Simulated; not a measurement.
Cubic perovskite CsHgCl₃ was calculated with r²SCAN+rVV10 (PAW).

Run with plane-wave cutoff 560 eV, 10×10×10 k mesh, Fermi–Dirac smearing 0.05 eV, scalar-relativistic PAW data made under PBE.

Computed at the level's own relaxed cell.

### Question
Give the computed volume per atom, bulk modulus B0, lattice parameter a and pressure derivative B′ of the bulk modulus.

### Answer

* **volume per atom**: 29.47 Å³/atom
* **bulk modulus B0**: 37.0 GPa
* **lattice parameter a**: 5.282 Å
* **pressure derivative B′ of the bulk modulus**: 5.1

The run finds no gap in this undistorted cubic cell, though the real salt is an insulator.

Measured, for comparison: equilibrium volume per atom 31.67 Å³/atom (temperature not stated, not corrected to a static lattice; as tabulated in Moreira and Dias (2007), arXiv:cond-mat/0703451). Computed (rounded) less measured: equilibrium volume per atom -6.9 %.

Note: the relaxation could not lower the start's symmetry, so the cell can be a saddle point above a distorted one. Hg(II) favours two short bonds to chlorine over six equal ones, and real CsHgCl₃ is a distorted perovskite, so the difference in volume isn't the functional's miss alone.

Spin–orbit coupling is not included; it can open a gap where bands touch, and shift volumes and moduli.

Static lattice: no zero-point or thermal effects.

Computing time: around 7 core-minutes (rough).
